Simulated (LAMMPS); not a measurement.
LAMMPS 22 Jul 2025, classical MD, Tersoff (SiO.tersoff): SiO2, 41472 atoms.

```
Quantity                                                                                                    Value
-----------------------------------------------  ----------------------------------------------------------------
task                                                                                                      MD, nve
potential                                                                                    Tersoff, SiO.tersoff
copies of the repeat unit                                                                                12×12×12
shape (slab and sphere leave vacuum in the box)                                                              bulk
temperature                                                                                                1500 K
steps                                                                                                         600
timestep                                                                                                     1 fs
neighbor skin                                                                                                 2 Å
neigh_modify                                                                            every 1 delay 0 check yes
thermo                                                                                                        100
newton                                                                                               on (default)
atom_modify sort (bins of 2 Å where set)                                                           1000 (default)
comm_style                                                                                        brick (default)
box                                                                                          87.6 × 87.6 × 87.6 Å
start                                            generated ideal β-cristobalite lattice, warmed in an untimed run
compared values                                           energy and forces of the first step, drift over the run
```

Hardware: Arm Neoverse V2, 96 cores on 1 socket, no SMT, 1 L3 cache group.

Each time is the median wall time of two to five repeats, run one at a time on the otherwise empty machine; start-up is included. Unless noted, each process is bound to its own block of adjacent cores. The times hold for this build (PyPI wheel: MPICH, OPENMP and OPT packages). Scratch files lie in a memory file system. A preparatory run goes ahead and isn't timed.

Measured:

| cores | layout | wall time |
|---|---|---|
| 2 | 2 ranks | 12.0 s |
| 4 | 4 ranks | 6.11 s |
| 8 | 8 ranks | 3.14 s |
| 16 | 16 ranks | 1.66 s |
| 48 | 48 ranks | 0.720 s |

### Question
Take a serial part s and a parallel part w, T = s + w/p on p cores. What does the fit give for 32 ranks and for 64 ranks, and what is measured?

### Answer
A fit of relative deviations gives s = 0.228 s and w = 23.4 core-seconds; it misses the rows shown by at most 2 %.

```tsv
cores	layout	fit	measured	measured against fit
32	32 ranks	0.958 s	0.941 s	-2 %
64	64 ranks	0.593 s	0.617 s	+4 %
```

Efficiency, counted from 2 cores, is near one half at 88 cores. The time falls only a little beyond 64 cores, from 0.62 s there to 0.58 s on 88, the least measured. The share that grows most is that of set-up, start and exit outside the loop: from 1.3 % of the time on 2 cores to 48 % on 88. The largest part on 88 cores, set-up, start and exit outside the loop, takes 0.15 s on 2 and 0.28 s there.
